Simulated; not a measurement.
**TiNi, response to strain and stress**

Start from TiNi in the orthorhombic Cmcm (B33) structure, not the observed B2 austenite or B19′ martensite (4 atoms a cell; not spin-polarised; relaxed with 0.1 eV smearing).

```
CELL_PARAMETERS angstrom
      2.88426     0.00000     0.00003
      0.00000     3.97343     0.00000
     -1.44117     0.00000     4.64052
ATOMIC_POSITIONS crystal
  Ti 0.64336 0.75000 0.78684
  Ti 0.35664 0.25000 0.21316
  Ni 0.91552 0.75000 0.33094
  Ni 0.08448 0.25000 0.66906
```

Cartesian axes are those of the cell as printed.

Atoms relax in every strained cell; under biaxial strain the out-of-plane vector relaxes, under stress the whole cell.

All numbers come from PBEsol, scalar-relativistic without spin-orbit coupling.

Candidates:
(a) isotropic strain −1.04 %
(b) biaxial strain +1.13 %, plane normal [001]
(c) isotropic strain −0.95 %
(d) uniaxial strain ε_zz = −1.86 %

For the base:

| Quantity | Result |
|---|---|
| Pressure | 0.0 GPa |

Order them by pressure, lowest first.

(b) biaxial strain +1.13 %, plane normal [001] (-1.7 GPa), (d) uniaxial strain ε_zz = −1.86 % (3.5 GPa), (c) isotropic strain −0.95 % (5.2 GPa), (a) isotropic strain −1.04 % (5.7 GPa)

The k-mesh was thinned below the usual density for a cell of low symmetry. The base was first relaxed from a monoclinic P2_1/m start and ended in Cmcm; the strained cells started in Cmcm, so their stability against lower symmetry is untested. Starting moments died away for the base; a magnetic solution may still exist. Run without spin polarisation: TiNi.
